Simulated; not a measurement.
## How far to go with the plane-wave cutoff: CaGaGeH (P3m1, 4 atoms in the cell)

```
CELL_PARAMETERS angstrom
      4.13215     0.00000     0.00000
     -2.06607     3.57854     0.00000
      0.00000     0.00000     4.77483
ATOMIC_POSITIONS crystal
  Ca 0.33333 0.66667 0.01048
  Ga 0.00000 0.00000 0.56511
  Ge 0.66667 0.33333 0.42438
  H  0.00000 0.00000 0.92930
```

Level of theory: LDA (PW92), default PAW files made with PBE (plane waves).

Base settings: basis.ecutwfc = 420 eV; kpoints.mp_grid.grid = 7 7 5; hamiltonian.xc = lda; hamiltonian.pseudopotentials = {kind: paw} (the program's default PAW files); scf.occupations.method = fixed.

The second cell is the first with its lattice scaled by 0.98.

The mesh stays at the base's, so the ladder's end is converged at best in this setting alone.

The first pressure column holds the program's estimate of the finite-basis (Pulay) stress, which hides part of the cutoff error; the other is without it.

Only quantities that move along the ladder and can be compared are tabulated.

The count of work is k-points × plane waves × bands × iterations; it is no time. 

The starting cell comes from a database of computed structures (which also holds hypothetical and non-ambient phases and stackings), without a prior relaxation at this level. Its lattice was rescaled by up to half a per cent. One atom was moved a little off its site on purpose. In the base run, with a pressure of about -4 GPa the cell is away from its equilibrium volume at this level.

Steps (basis.ecutwfc): 145 eV; 170 eV; 190 eV; 210 eV; 230 eV; 250 eV; 295 eV; 335 eV; 380 eV; 420 eV; 460 eV; 505 eV; 565 eV; 630 eV; 735 eV; 840 eV; 1010 eV.

**Question.** What is the coarsest basis.ecutwfc that holds the free energy within 5 meV/atom of the last step, with all finer ones?

**Answer.** 380 eV, at 0.23 of the last step's count of work; the step before is off by 14 meV/atom.

**Question.** What is the coarsest basis.ecutwfc that holds the pressure within 0.1 GPa of the last step, with all finer ones?

**Answer.** 295 eV, at 0.16 of the last step's count of work; the step before is off by 0.33 GPa.

**Question.** What is the coarsest basis.ecutwfc that holds the forces within 0.005 eV/Å of the last step, with all finer ones?

**Answer.** 335 eV, at 0.19 of the last step's count of work; the step before is off by 0.026 eV/Å.

```tsv
basis.ecutwfc	free energy less the last step's (meV/atom)	energy of the compressed cell less the first (meV/atom)	pressure (GPa)	pressure without the Pulay estimate (GPa)	largest difference of a force vector from the last step's (eV/Å)	count of work / last
145 eV	27162.99	-31.20	-2.56	-763.82	0.465	0.062
170 eV	12268.50	72.46	-1.04	-406.48	0.217	0.081
190 eV	6419.73	-23.04	-3.65	-250.11	0.374	0.095
210 eV	3228.66	-44.68	-4.26	-150.06	0.185	0.090
230 eV	1528.69	-5.00	-3.40	-85.66	0.197	0.11
250 eV	686.12	-14.64	-3.77	-46.87	0.117	0.13
295 eV	94.59	-14.93	-4.11	-11.94	0.026	0.16
335 eV	13.91	-15.28	-4.02	-5.38	0.003	0.19
380 eV	2.48	-15.76	-4.09	-4.22	0.002	0.23
420 eV	1.33	-15.81	-4.09	-4.14	0.000	0.26
460 eV	0.82	-15.81	-4.10	-4.12	0.000	0.30
505 eV	0.53	-15.82	-4.10	-4.11	0.000	0.36
565 eV	0.41	-15.82	-4.10	-4.10	0.000	0.41
630 eV	0.31	-15.82	-4.10	-4.10	0.000	0.49
735 eV	0.13	-15.82	-4.10	-4.10	0.000	0.61
840 eV	0.04	-15.83	-4.10	-4.10	0.000	0.75
1010 eV	0.00	-15.83	-4.10	-4.10	0.000	1.0
```

The energy difference between the two cells stays within 1 meV/atom of the last step's from 295 eV on, the total only from 460 eV on: much of the error is common to both cells and cancels.

At the lowest cutoff the pressure without the Pulay estimate lies 760 GPa under the last step's, the usual sign of Pulay stress in an incomplete plane-wave basis.

Keys are those of the program.
